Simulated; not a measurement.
## SrTe, response to strain

Consider SrTe in the rock salt structure (space group Fm-3m, No. 225).

```
SrTe
1.0
    0.00000     3.35951     3.35951
    3.35951     0.00000     3.35951
    3.35951     3.35951     0.00000
Sr Te
1 1
Direct
  0.00000   0.00000   0.00000
  0.50000   0.50000   0.50000
```

Cartesian axes are those of the cell as printed.

Strains are applied to the cell and any free atomic positions relax; under biaxial strain the out-of-plane vector relaxes too.

The values are results of PBE (plane waves to 420 eV, PAW, no spin-orbit coupling), not measurements.

Notes on the quantities. in-plane stress: mean in-plane stress (compression positive); energy relative to the base: free energy F.

| variant | out-of-plane strain | smallest direct gap | in-plane stress | shortest interatomic distance | energy relative to the base |
|---|---|---|---|---|---|
| base | – | 2.50 eV | – | 3.360 Å | 0 meV/atom |
| biaxial strain −2.50 %, plane normal [111], relaxed out of plane | +2.13 % | 2.34 eV | +1.5 GPa | 3.328 Å | +8.5 meV/atom |
| biaxial strain −1.25 %, plane normal [111], relaxed out of plane | +1.06 % | 2.42 eV | +0.7 GPa | 3.344 Å | +2.1 meV/atom |
| biaxial strain −0.83 %, plane normal [111], relaxed out of plane | +0.70 % | 2.45 eV | +0.5 GPa | 3.349 Å | +0.9 meV/atom |
| biaxial strain −0.42 %, plane normal [111], relaxed out of plane | +0.33 % | 2.48 eV | +0.2 GPa | 3.354 Å | +0.2 meV/atom |
| biaxial strain +0.42 %, plane normal [111], relaxed out of plane | -0.38 % | 2.49 eV | -0.2 GPa | 3.365 Å | +0.2 meV/atom |
| biaxial strain +0.83 %, plane normal [111], relaxed out of plane | -0.73 % | 2.48 eV | -0.5 GPa | 3.370 Å | +0.9 meV/atom |
| biaxial strain +1.25 %, plane normal [111], relaxed out of plane | -1.10 % | 2.47 eV | -0.7 GPa | 3.375 Å | +2.0 meV/atom |
| biaxial strain +1.67 %, plane normal [111], relaxed out of plane | -1.47 % | 2.46 eV | -0.9 GPa | 3.381 Å | +3.6 meV/atom |
| biaxial strain +2.50 %, plane normal [111], relaxed out of plane | -2.20 % | 2.44 eV | -1.3 GPa | 3.392 Å | +7.8 meV/atom |

Spin-orbit coupling, missing from the scalar runs, can matter with Te. Semilocal Kohn–Sham gaps tend to fall short of experiment. Whether these cells are dynamically stable was not tested.

The program is a quantum-chemistry and plane-wave code.
